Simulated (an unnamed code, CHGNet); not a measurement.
For cubic perovskite CsSnI3 (cubic high-temperature phase), the machine-learned potential CHGNet-r²SCAN (trained on r²SCAN data) gives:

```
Property                                 Value
------------------------------  --------------
lattice constant a                     6.269 Å
elastic constant C11                  16.1 GPa
elastic constant C44                   0.8 GPa
Voigt–Reuss–Hill shear modulus         1.5 GPa
formation enthalpy              -1.084 eV/atom
```

Question: What does r²SCAN (plane waves, PAW; the unnamed code) give for the same quantities?

Answer: 
- lattice constant a: 6.224 Å (falls by 0.7 %)
- elastic constant C11: 41.9 GPa (goes up by 160 %)
- elastic constant C44: 5.1 GPa (goes up by 540 %)
- Voigt–Reuss–Hill shear modulus: 8.8 GPa (rises by 490 %)
- formation enthalpy: -1.078 eV/atom (moves by +0.006 eV/atom)

Changes are worked out from the printed values.

Each level is at its own relaxed cell (CHGNet-r²SCAN 49.27, r²SCAN 48.23 Å³/atom), except that r²SCAN's elastic constants and shear modulus are at a = 6.242 Å, the cell relaxed with the other PAW set used for them.

Levels without +SOC leave out spin–orbit coupling, which shifts energies and cells of such heavy elements.

Caveats: the relaxation could not lower the start's symmetry, so the cell can be a saddle point above a distorted one (CHGNet-r²SCAN, r²SCAN). The unnamed code's density-functional and Hartree–Fock values are scalar-relativistic unless marked +SOC, with PAW data made under PBE.
